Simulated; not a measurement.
**hcp Ru (0 0 1) on silicon (0 0 1) (film strained to the substrate, faces as cut)**

A periodic stack without vacuum, hcp Ru (0 0 1) on silicon (0 0 1) (film strained to the substrate, faces as cut): substrate slab Si60, film Ru72, surface cells [[0, -1], [5, 1]] and [[2, 2], [0, 6]], film strained by -3.3 and +0.5 %, faces Si/Si and Ru/Ru as cut (like faces can put a slab off its formula).

The start was prepared with a machine-learned potential, and the result is one local minimum, with the in-plane cell held and forces under 0.04 eV/Å; the film can end far from its bulk form.

Level of theory: PBE (plane waves to 420 eV, PAW). Scalar-relativistic, without spin–orbit coupling; the runs are not spin-polarised; PBE gaps are too small against experiment. Its k-point mesh 6×2×1, Fermi–Dirac width 0.05 eV.

interface area: 74.8 Å²
period: 29.59 Å
gaps between the outermost planes at the two interfaces: 1.73 and 1.73 Å
Ru–Si contacts across the interfaces within 1.22 times the sum of covalent radii: 34, mean 2.59 Å
hole barrier (PBE): 0.14 eV
electron barrier (PBE): 0.47 eV

```
CELL_PARAMETERS angstrom
      5.46803    -0.00247    -0.14717
      8.19417    13.66145    -0.74023
      1.03092     0.71117    29.56754
ATOMIC_POSITIONS crystal
  Si 0.99763 0.94972 0.07371
  Si 0.16188 0.16266 0.07461
  Si 0.36626 0.36074 0.07707
  Si 0.58261 0.55509 0.08050
  Si 0.79200 0.75024 0.07675
  Si 0.07258 0.05858 0.02912
  Si 0.14719 0.29464 0.03272
  Si 0.53233 0.44504 0.03329
  Si 0.63580 0.66173 0.03220
  Si 0.01686 0.81532 0.03299
  Si 0.47561 0.96057 0.16793
  Si 0.66946 0.15562 0.16778
  Si 0.86845 0.35817 0.16872
  Si 0.07277 0.55849 0.17278
  Si 0.27463 0.75941 0.16812
  Si 0.57631 0.05651 0.11849
  Si 0.76411 0.25725 0.12286
  Si 0.97853 0.45970 0.12580
  Si 0.17390 0.65426 0.12529
  Si 0.38736 0.85781 0.12229
  Si 0.96632 0.96163 0.26160
  Si 0.16165 0.16012 0.26108
  Si 0.36714 0.35847 0.26120
  Si 0.56196 0.56231 0.26225
  Si 0.76323 0.76413 0.26114
  Si 0.06796 0.05937 0.21416
  Si 0.26625 0.25786 0.21449
  Si 0.47311 0.45856 0.21675
  Si 0.66279 0.66210 0.21636
  Si 0.87087 0.86174 0.21441
  Si 0.45616 0.96475 0.35496
  Si 0.65325 0.16238 0.35471
  Si 0.86133 0.36202 0.35276
  Si 0.05101 0.56555 0.35237
  Si 0.25787 0.76626 0.35463
  Si 0.55780 0.06249 0.30753
  Si 0.76088 0.25999 0.30798
  Si 0.96216 0.46180 0.30687
  Si 0.15697 0.66565 0.30792
  Si 0.36246 0.86399 0.30804
  Si 0.94781 0.96760 0.45063
  Si 0.13676 0.16630 0.44683
  Si 0.35022 0.36986 0.44383
  Si 0.54559 0.56442 0.44332
  Si 0.76001 0.76687 0.44626
  Si 0.04851 0.06355 0.40119
  Si 0.24948 0.26470 0.40100
  Si 0.45135 0.46563 0.39634
  Si 0.65567 0.66595 0.40040
  Si 0.85466 0.86850 0.40134
  Si 0.45154 0.96554 0.54000
  Si 0.50726 0.20880 0.53613
  Si 0.88832 0.36238 0.53692
  Si 0.99179 0.57908 0.53583
  Si 0.37693 0.72948 0.53641
  Si 0.52648 0.07440 0.49541
  Si 0.73212 0.27388 0.49237
  Si 0.94151 0.46903 0.48862
  Si 0.15785 0.66338 0.49205
  Si 0.36223 0.86145 0.49451
  Ru 0.70249 0.97939 0.60454
  Ru 0.70179 0.14422 0.60687
  Ru 0.69337 0.31144 0.60154
  Ru 0.69187 0.48034 0.60140
  Ru 0.68768 0.64851 0.60044
  Ru 0.68998 0.81715 0.60333
  Ru 0.18283 0.98109 0.60563
  Ru 0.19430 0.14487 0.60309
  Ru 0.20336 0.31034 0.59969
  Ru 0.19393 0.47985 0.60313
  Ru 0.19184 0.64713 0.59842
  Ru 0.18349 0.81740 0.60504
  Ru 0.85088 0.87003 0.67482
  Ru 0.85578 0.03596 0.67857
  Ru 0.86104 0.20302 0.67448
  Ru 0.85245 0.37086 0.67393
  Ru 0.85505 0.53597 0.67387
  Ru 0.85822 0.70243 0.67319
  Ru 0.35777 0.86842 0.67554
  Ru 0.35376 0.03710 0.67540
  Ru 0.35336 0.20301 0.67487
  Ru 0.35740 0.36909 0.67479
  Ru 0.35671 0.53665 0.67232
  Ru 0.35063 0.70335 0.67503
  Ru 0.67928 0.98346 0.74775
  Ru 0.68048 0.15164 0.74797
  Ru 0.67986 0.31822 0.74724
  Ru 0.67965 0.48426 0.74765
  Ru 0.68091 0.65042 0.74633
  Ru 0.68318 0.81567 0.74816
  Ru 0.18400 0.98324 0.74763
  Ru 0.18070 0.15102 0.74822
  Ru 0.17875 0.31825 0.74657
  Ru 0.18149 0.48409 0.74742
  Ru 0.18088 0.64998 0.74686
  Ru 0.18063 0.81632 0.74769
  Ru 0.84364 0.87248 0.82115
  Ru 0.84483 0.04066 0.82137
  Ru 0.84093 0.20845 0.82096
  Ru 0.84320 0.37369 0.82279
  Ru 0.84446 0.53986 0.82147
  Ru 0.84426 0.70589 0.82188
  Ru 0.34342 0.87310 0.82091
  Ru 0.34012 0.04088 0.82149
  Ru 0.34349 0.20779 0.82143
  Ru 0.34323 0.37414 0.82226
  Ru 0.34263 0.54003 0.82171
  Ru 0.34537 0.70587 0.82255
  Ru 0.66833 0.98816 0.89055
  Ru 0.67324 0.15409 0.89430
  Ru 0.66590 0.32168 0.89594
  Ru 0.66907 0.48815 0.89525
  Ru 0.67166 0.65326 0.89520
  Ru 0.66308 0.82110 0.89465
  Ru 0.17036 0.98701 0.89373
  Ru 0.16635 0.15569 0.89358
  Ru 0.17349 0.32077 0.89409
  Ru 0.16740 0.48747 0.89680
  Ru 0.16672 0.65502 0.89433
  Ru 0.17076 0.82110 0.89426
  Ru 0.82232 0.87990 0.96225
  Ru 0.82163 0.04473 0.96458
  Ru 0.83414 0.20696 0.96579
  Ru 0.83644 0.37561 0.96868
  Ru 0.83225 0.54378 0.96772
  Ru 0.83075 0.71268 0.96758
  Ru 0.32982 0.87924 0.96603
  Ru 0.34129 0.04303 0.96349
  Ru 0.34063 0.20671 0.96409
  Ru 0.33228 0.37699 0.97070
  Ru 0.33018 0.54426 0.96599
  Ru 0.32076 0.71378 0.96944
```
